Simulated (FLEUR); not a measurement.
Input and output of a self-consistent single point for CaNi5 (P6/mmm, 6 atoms in the cell) (FLEUR).

Method: PBEsol, all-electron FLAPW (FLEUR), scalar-relativistic valence run with FLEUR.

The change in words: lattice scaled by 0.98. Reference geometry:
```
CaNi5
1.0
    4.87494     0.00000     0.00000
   -2.43747     4.22182     0.00000
    0.00000     0.00000     3.89507
Ca Ni
1 5
Direct
  0.00000   0.00000   0.00000
  0.50000   0.00000   0.50000
  0.50000   0.50000   0.50000
  0.00000   0.50000   0.50000
  0.33333   0.66667   0.00000
  0.66667   0.33333   0.00000
```
Moments meant for the start (each program seeds them in its own way; μB, in the order of the atoms Ca Ni Ni Ni Ni Ni): 0.0 2.0 2.0 2.0 2.0 2.0.

Reference input (self-consistent single point, DFT, PBEsol, all-electron FLAPW (FLEUR), scalar-relativistic valence): Kmax = 3.8 1/bohr; GmaxXC = 15.2 1/bohr; xcFunctional = PBEs; jspins = 2; l_soc = F; mode = hist; fermiSmearingEnergy = 0.00367493 Htr; mesh (inpgen div1-3) = 5 5 6; inpgen gamma flag = true; Gmax = 15.2 1/bohr; numbands = 0; maxIterBroyd = 40. This run's input differs from it in these lines:

```diff
@@ -3,5 +3,5 @@
 &input film=f /
-9.2123016028 -0.0000000299 0.0000000000
--4.6061507755 7.9780872303 0.0000000000
-0.0000000000 0.0000000000 7.3606155362
+9.0280558618 0.0000002879 0.0000000000
+-4.5140281802 7.8185255792 0.0000000000
+0.0000000000 0.0000000000 7.2134039814
 1.0
@@ -48,5 +48,5 @@
          <bravaisMatrix>
-            <row-1>    9.2123016028000002    -0.0000000299000000     0.0000000000000000</row-1>
-            <row-2>   -4.6061507754999997     7.9780872302999999     0.0000000000000000</row-2>
-            <row-3>    0.0000000000000000     0.0000000000000000     7.3606155362000001</row-3>
+            <row-1>    9.0280558618000004     0.0000002879000000     0.0000000000000000</row-1>
+            <row-2>   -4.5140281802000004     7.8185255792000001     0.0000000000000000</row-2>
+            <row-3>    0.0000000000000000     0.0000000000000000     7.2134039813999999</row-3>
          </bravaisMatrix>
```

Log, with long lists cut:

```
 Iteration:     1   Distance:      40.68114591 me/bohr^3
 Iteration:     2   Distance:      38.53629107 me/bohr^3
 Iteration:     3   Distance:      28.87839151 me/bohr^3
 Iteration:     4   Distance:      12.03249791 me/bohr^3
 Iteration:     5   Distance:       7.85766969 me/bohr^3
   [... 43 lines left out ...]
 Iteration:    49   Distance:       0.00005816 me/bohr^3
 Iteration:    50   Distance:       0.00003329 me/bohr^3
 Iteration:    51   Distance:       0.00003069 me/bohr^3
 Iteration:    52   Distance:       0.00000850 me/bohr^3
 Run finished successfully
 Stop message:
   Structural relaxation: Done

[file out, last iteration]
             iter=     53
[...]
          total density-effective poten   -1.3151759429E+04
          total charge density-energy d   -3.4689432548E+02
 Updated energy parameters for spin:           1
 Updated energy parameters for spin:           2
[...]
 fermi energy and band-weighting factors:
   [... 6 lines left out ...]

[...]
FERMIE:
          first approx. to ef    (T=0)  :   0.325293 htr   (energy of the highest occ. eigenvalue)
          number of occ. states  (T=0)  :       1789
          first approx. to seigv (T=0)  : -51.950970 htr
          sum of weights of occ. states :  90.066667
          sum of semicore charge        :   0.000000 e
FERHIS:  Fermi-Energy by histogram:
   [... lines left out ...]
          bandgap                     :   0.000205 htr
          charge neutrality (T=0)     :   0.066667    (zero if the highest occ. eigenvalue is "entirely" occupied)
     EF_NEWTON:  Adjust Fermi-Energy by Newton-Method.
 Direct bandgap for spin            1 :    4.2934843962426084E-003  Htr
 Direct bandgap for spin            2 :    2.0037390296532842E-003  Htr
 ---->    free energy=                     -8277.3306685787 htr
   [... lines left out ...]
 TOTAL FORCE FOR ATOM TYPE=  1  X=  0.000   Y=  0.000   Z=  0.000
                       FX_TOT= 0.000000 FY_TOT= 0.000000 FZ_TOT= 0.000000
 TOTAL FORCE FOR ATOM TYPE=  2  X=  4.514   Y=  0.000   Z=  3.607
                       FX_TOT= 0.000000 FY_TOT= 0.000000 FZ_TOT= 0.000000
 TOTAL FORCE FOR ATOM TYPE=  3  X=  4.514   Y= -2.606   Z=  0.000
                       FX_TOT= 0.000000 FY_TOT= 0.000000 FZ_TOT= 0.000000
 Structural relaxation: Done
```

The run converged in 52 iterations. FLEUR gives forces in its relaxation mode, with a further iteration, so its stop message speaks of a relaxation. Against the reference run the free energy goes up by 10.2 meV/atom and the size of the net moment goes from 0.28 to 0.05 μB/atom.

The starting cell comes from a database of computed structures (which also holds hypothetical and non-ambient phases and stackings), without a prior relaxation at this level. For this run, on top of that: lattice scaled by 0.98. The moments shrank to a small part of their start: this is weak itinerant magnetism in a metal, and the size of such small moments, and their change with the lattice, can depend strongly on the Fermi smearing (0.0037 Htr here, which tends to weaken them) and on the 5 × 5 × 6 mesh. No other magnetic state was compared. Values depend on the basis (sphere radii, cutoffs, local orbitals), which need not be converged. The log's line on a gap gives a spacing of levels on this mesh, which the program prints for metals too.

Cost on one core of a shared machine: roughly 10 min.
